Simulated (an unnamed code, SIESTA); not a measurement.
An unnamed-code input for a self-consistent single point of FeNi₃ (Pm-3m, 4 atoms in the cell) (DFT, PBE, plane waves, PAW files):

Unnamed-code input:
```yaml
# FeNi3
crystal:
  lattice:
    - [3.517960, 0.000000, 0.000000]
    - [0.000000, 3.517960, 0.000000]
    - [0.000000, 0.000000, 3.517960]
  atoms:
    - { symbol: Fe, position: [0.000000, 0.000000, 0.000000], spin: 4.0 }
    - { symbol: Ni, position: [0.000000, 0.500000, 0.500000], spin: 2.0 }
    - { symbol: Ni, position: [0.500000, 0.000000, 0.500000], spin: 2.0 }
    - { symbol: Ni, position: [0.500000, 0.500000, 0.000000], spin: 2.0 }
kpoints:
  mp_grid: { grid: [9, 9, 9] }
hamiltonian:
  xc: pbe
  pseudopotentials: { paw: { folder: ./paw }, kind: paw }
magnetization:
  spin_polarized: true
scf:
  occupations: { method: fermi_dirac, width: 0.1 eV }
output:
  forces: true
  eigenvalues: true
  stress: true
```

Write the same calculation as an input for SIESTA.

One input that does it (others would too):

```
# files in the folder: Fe.psml Ni.psml (PseudoDojo PBE standard)
SystemName  FeNi3
SystemLabel FeNi3

NumberOfAtoms                4
NumberOfSpecies              2
%block ChemicalSpeciesLabel
  1 26 Fe
  2 28 Ni
%endblock ChemicalSpeciesLabel
LatticeConstant              1.0 Ang
%block LatticeVectors
     3.517960000    0.000000000    0.000000000
     0.000000000    3.517960000    0.000000000
     0.000000000    0.000000000    3.517960000
%endblock LatticeVectors
AtomicCoordinatesFormat      Ang
%block AtomicCoordinatesAndAtomicSpecies
     0.000000000    0.000000000    0.000000000  1
     0.000000000    1.758980000    1.758980000  2
     1.758980000    0.000000000    1.758980000  2
     1.758980000    1.758980000    0.000000000  2
%endblock AtomicCoordinatesAndAtomicSpecies

XC.functional                GGA
XC.authors                   PBE
PAO.BasisSize                DZP
PAO.EnergyShift              0.005 Ry
MeshCutoff                   300 Ry
%block kgrid.MonkhorstPack
    9   0   0  0.0
    0   9   0  0.0
    0   0   9  0.0
%endblock kgrid.MonkhorstPack
OccupationFunction           FD
ElectronicTemperature        0.1 eV
Spin                         polarized
%block DM.InitSpin
  1 +4.00
  2 +2.00
  3 +2.00
  4 +2.00
%endblock DM.InitSpin

MaxSCFIterations             150
SCF.Mixer.Method             Pulay
SCF.Mixer.Weight             0.1
SCF.Mixer.History            6
SCF.DM.Tolerance             1.0E-05
Diag.ParallelOverK           true
WriteForces                  true
Charge.Mulliken              end
```

Basis, cutoffs, solver keys and any potentials are the target program's own. This input uses DFT, GGA PBE, numerical atomic orbitals DZP, PseudoDojo PBE standard norm-conserving potentials (rewritten from UPF to PSML). Both were run: pressure 4.56 GPa in the unnamed code and -1.25 in SIESTA; size of the net moment 1.18 μB/atom in the unnamed code and 1.20 in SIESTA. The unnamed code's pressure is the one without its finite-basis correction.

On SIESTA: the starting cell comes from a database of computed structures (which also holds hypothetical and non-ambient phases and stackings), without a prior relaxation at this level. Its lattice was rescaled by a random factor within 2.5 % of one. For this run, on top of that: lattice scaled by 0.98. The magnetic order is the one reached from the typed start; others were not searched systematically. Values carry the incompleteness of an atom-centred basis.

On the unnamed code: the starting cell comes from a database of computed structures (which also holds hypothetical and non-ambient phases and stackings), without a prior relaxation at this level. Its lattice was rescaled by a random factor within 2.5 % of one. For this run, on top of that: lattice scaled by 0.98. The magnetic order is the one reached from the typed start; others were not searched systematically. With a pressure of about 5 GPa the cell is away from its equilibrium volume at this level.
